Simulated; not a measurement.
Ge under a change: x(Si) = 0.25, 8 atoms, Pmma

The parent structure is Ge in the diamond structure (space group Fd-3m, No. 227; a = 5.762 Å).

The other end (x = 1) is Si in the diamond structure (space group Fd-3m, No. 227): 20.46 Å³/atom, gap 0.61 eV.

Modification: Si replaces 25.0 % of the Ge, ordered in a cell of 8 atoms (starting symmetry Pmma) and fully relaxed.

Computed with DFT with PBE, PAW potentials and a 420 eV plane-wave cutoff, spin-orbit coupling left out, earlier PAW set. k-mesh 8×8×3 (Γ-centred); smearing 0.05 eV (Fermi–Dirac), for the changed cell.

| quantity | base | changed | shift |
|---|---|---|---|
| volume per atom | 23.92 Å³ | 22.89 Å³ | -1.03 Å³ |
| density | 5.04 g/cm³ | 4.46 g/cm³ | -0.58 g/cm³ |
| shortest interatomic distance | 2.495 Å | 2.402 Å | -0.093 Å |
| band gap | zero | 0.14 eV | – |
| gap character (in this cell's own zone, which can be folded) | – | indirect, Γ → Y | – |
| electron mass (principal values) | – | 0.066, 0.098, 0.20 mₑ (at Y) | – |
| valence-band top at Γ (three highest levels, from the VBM) | – | 0.00, -0.03, -0.08 eV | – |
| mixing energy (to 0.01 eV only: unlike meshes or grids) | – | +0.01 eV/atom | – |
| deviation of the volume from the linear (Vegard-type) interpolation | – | -0.7 % | – |

Cost of the whole job for the changed cell (relaxation, final SCF and bands): very roughly 4 core-minutes.

These are small ordered cells, not random alloys; other orderings at the same x differ. Effective masses come from finite differences of ±0.01 Å⁻¹. Stability against distortions was not tested. A zero or small gap of SiGe3 and Ge can be the functional's error rather than a property of the material. Labels are those of the standard path for the cell's own space group.
